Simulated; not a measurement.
The starting structures come from a database of crystals and need not be the phases stable at ambient conditions.

Crystal: SrS (Fm-3m, rock salt, not sure to be the ambient phase, 2 atoms a cell, 27.7 Å³ an atom); planes in its conventional cell.

All values below come from r2SCAN (plane waves, PAW).

The gap is the functional's own, uncorrected, and κ follows it; spin-orbit coupling is left out. Mid-gap values are interpolated between the computed energies.

| plane | area of the cell (Å²) | mid-gap κ (1/Å) | largest κ in the gap (1/Å) |
|---|---|---|---|
| (111) | 15.8 | 0.27 | 0.28 |
| (001) | 18.3 | ___ | ___ |
| (110) | 25.9 | ___ | ___ |

The slowest decay depends on the direction. Supply the withheld values.


- (001), mid-gap κ (1/Å): 0.23
- (001), largest κ in the gap (1/Å): 0.24
- (110), mid-gap κ (1/Å): 0.25
- (110), largest κ in the gap (1/Å): 0.26
